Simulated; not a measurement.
Consider GaAs in the zinc blende structure (space group F-43m, No. 216; a = 5.6594 Å). Axes: x, y, z lie along the cube axes.

The values are results of PBEsol (PAW, no spin-orbit coupling), earlier PAW set, not measurements.

A first run, uniaxial strain ε_xx = −0.48 %, gives secant values C11 ≈ 110 GPa and C12 ≈ 50 GPa from its stress. A second run applies uniaxial stress, 2 GPa tension along z.

Question: What does linear elasticity predict for Young's modulus in the second run, and what does the run give?

Answer: Linear elasticity: (C11 − C12)(C11 + 2 C12)/(C11 + C12) = 79 GPa. The run gives 82 GPa; any difference comes from nonlinear terms at these strains and numerical noise.

Beyond what the load breaks, stability against distortions was not tested.
